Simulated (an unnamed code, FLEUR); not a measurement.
An unnamed-code input for a self-consistent single point of SbPt (P6_3/mmc, 4 atoms in the cell) (DFT, PBEsol, plane waves, PAW files made with PBE):

Unnamed-code input:
```yaml
# SbPt
crystal:
  lattice:
    - [4.107677, 0.000000, 0.000000]
    - [-2.053838, 3.557352, 0.000000]
    - [0.000000, 0.000000, 5.446695]
  atoms:
    - { symbol: Sb, position: [0.666667, 0.333333, 0.750000] }
    - { symbol: Sb, position: [0.333333, 0.666667, 0.250000] }
    - { symbol: Pt, position: [0.000000, 0.000000, 0.500000] }
    - { symbol: Pt, position: [0.000000, 0.000000, 0.000000] }
kpoints:
  mp_grid:
    grid: [8, 8, 5]
hamiltonian:
  xc: pbesol
  pseudopotentials:
    paw: { folder: ./paw }
    kind: paw
scf:
  occupations:
    method: fermi_dirac
    width: 0.0073 Ry
output:
  forces: true
  eigenvalues: true
  stress: true
```

Question: Give the FLEUR input for the same structure, mesh, smearing and functional.

Answer: This is the input that was run; spellings and numerical settings could be chosen otherwise.

Input of the input generator:

```
scf SbPt
&input film=f /
7.7623838483 -0.0000003123 0.0000000000
-3.8811916537 6.7224217627 0.0000000000
0.0000000000 0.0000000000 10.2927618344
1.0
1.0 1.0 1.0

4
51 0.6666666667 0.3333333333 0.7500000000
51 0.3333333333 0.6666666667 0.2500000000
78 0.0000000000 0.0000000000 0.5000000000
78 0.0000000000 0.0000000000 -0.0000000000

&comp jspins=1 /
&exco xctyp='PBEs' /
&kpt div1=8 div2=8 div3=5 gamma=t /
&end /
```

```xml
<?xml version="1.0" encoding="UTF-8" standalone="no"?>
<fleurInput fleurInputVersion="0.39">
   <comment>
      scf SbPt                                                                                            
   </comment>
   <calculationSetup>
      <cutoffs Kmax="4.2" Gmax="16.8" GmaxXC="16.8" numbands="0"/>
      <scfLoop itmax="60" minDistance="0.00001" maxIterBroyd="40" imix="Anderson" alpha="0.05" precondParam="0.0" spinf="2.0"/>
      <coreElectrons ctail="T" frcor="F" kcrel="0" coretail_lmax="0"/>
      <xcFunctional name="PBEs" relativisticCorrections="F"/>
      <magnetism jspins="1"/>
      <soc l_soc="F" theta="0.0" phi="0.0" spav="F"/>
      <expertModes spex="0" secvar="F"/>
      <geometryOptimization l_f="T" forcealpha="1.0" forcemix="BFGS" epsdisp="0.00001" epsforce="0.00001"/>
      <ldaU l_linMix="F" mixParam="0.05" spinf="1.0"/>
   </calculationSetup>
   <cell>
      <bzIntegration valenceElectrons="62.0" mode="hist" fermiSmearingEnergy="0.00367493">
         <kPointListSelection listName="default-1"/>
         <!-- k-points included here -->
         <xi:include xmlns:xi="http://www.w3.org/2001/XInclude" href="kpts.xml"> </xi:include>
      </bzIntegration>
      <!-- symmetry operations included here -->
      <xi:include xmlns:xi="http://www.w3.org/2001/XInclude" href="sym.xml"> </xi:include>
      <bulkLattice scale="1.0">
         <bravaisMatrix>
            <row-1>    7.7623838482999998    -0.0000003123000000     0.0000000000000000</row-1>
            <row-2>   -3.8811916537000002     6.7224217626999998     0.0000000000000000</row-2>
            <row-3>    0.0000000000000000     0.0000000000000000    10.2927618344000003</row-3>
         </bravaisMatrix>
      </bulkLattice>
   </cell>
   <atomSpecies>
      <species name="Antimony (Sb)" element="Sb" atomicNumber="51">
         <mtSphere radius="2.42" gridPoints="837" logIncrement="0.015"/>
         <atomicCutoffs lmax="10" lnonsphr="8"/>
         <electronConfig flipSpins="F">
            <coreConfig>(1s1/2) (2s1/2) (2p1/2) (2p3/2) (3s1/2) (3p1/2) (3p3/2) (4s1/2) (3d3/2) (3d5/2) (4p1/2) (4p3/2)</coreConfig>
            <valenceConfig>(5s1/2) (4d3/2) (4d5/2) (5p1/2) (5p3/2)</valenceConfig>
            <stateOccupation state="(5p1/2)" spinUp="0.5" spinDown="0.5"/>
            <stateOccupation state="(5p3/2)" spinUp="1.0" spinDown="1.0"/>
         </electronConfig>
         <energyParameters s="5" p="5" d="5" f="4"/>
         <lo type="SCLO" l="2" n="4" eDeriv="0"/>
      </species>
      <species name="Platinum (Pt)" element="Pt" atomicNumber="78">
         <mtSphere radius="2.40" gridPoints="829" logIncrement="0.016"/>
         <atomicCutoffs lmax="10" lnonsphr="8"/>
         <electronConfig flipSpins="F">
            <coreConfig>(1s1/2) (2s1/2) (2p1/2) (2p3/2) (3s1/2) (3p1/2) (3p3/2) (4s1/2) (3d3/2) (3d5/2) (4p1/2) (4p3/2) (5s1/2) (4d3/2) (4d5/2) (4f5/2) (4f7/2)</coreConfig>
            <valenceConfig>(5p1/2) (5p3/2) (6s1/2) (5d3/2) (5d5/2)</valenceConfig>
            <stateOccupation state="(6s1/2)" spinUp="0.5" spinDown="0.5"/>
            <stateOccupation state="(5d3/2)" spinUp="1.8" spinDown="1.8"/>
            <stateOccupation state="(5d5/2)" spinUp="2.7" spinDown="2.7"/>
         </electronConfig>
         <energyParameters s="6" p="6" d="5" f="5"/>
         <lo type="SCLO" l="1" n="5" eDeriv="0"/>
      </species>
   </atomSpecies>
   <atomGroups>
      <atomGroup species="Antimony (Sb)">
         <relPos label="                   1">-1.000/3.000 1.000/3.000 -1.000/4.000</relPos>
         <relPos label="                   2">1.000/3.000 -1.000/3.000 1.000/4.000</relPos>
         <force calculate="T" relaxXYZ="TTT"/>
      </atomGroup>
      <atomGroup species="Platinum (Pt)">
         <relPos label="                   3">.0000000000 .0000000000 1.000/2.000</relPos>
         <relPos label="                   4">.0000000000 .0000000000 .0000000000</relPos>
         <force calculate="T" relaxXYZ="TTT"/>
      </atomGroup>
   </atomGroups>
   <output dos="F" band="F" slice="F">
      <checks vchk="F" cdinf="F"/>
      <bandDOS minEnergy="-.5*Htr" maxEnergy="0.5*Htr" sigma="0.015" storeEVData="T"/>
      <vacuumDOS vacdos="F" integ="F" star="F" nstars="0" locx1="0.0" locy1="0.0" locx2="0.0" locy2="0.0" nstm="0" tworkf="0.0"/>
      <unfoldingBand unfoldBand="F" supercellX="1" supercellY="1" supercellZ="1"/>
      <plotting iplot="0" polar="F">
         <plot TwoD="T" vec1="  1.0  0.0  0.0" vec2="  0.0  1.0  0.0" vec3="  0.0  0.0  1.0" zero="  0.0  0.0  0.0" file="plot"/>
      </plotting>
      <chargeDensitySlicing numkpt="0" minEigenval="0.0" maxEigenval="0.0" nnne="0" pallst="F"/>
      <specialOutput eonly="F"/>
      <magneticCircularDichroism mcd="F" energyLo="-10.0" energyUp="0.0"/>
   </output>
  <!-- We include the file relax.xml here to enable relaxations (see documentation) -->
  <xi:include xmlns:xi="http://www.w3.org/2001/XInclude" href="relax.xml"> <xi:fallback/> </xi:include>
</fleurInput>
```

Basis settings and potentials, where a program has them, do not carry over. This input uses DFT, PBEsol, all-electron FLAPW (FLEUR), scalar-relativistic valence. The width in Ry is rounded to four decimals.

The starting cell comes from a database of computed structures (which also holds hypothetical and non-ambient phases and stackings), without a prior relaxation at this level. Its lattice was rescaled by a random factor within 2.5 % of one.
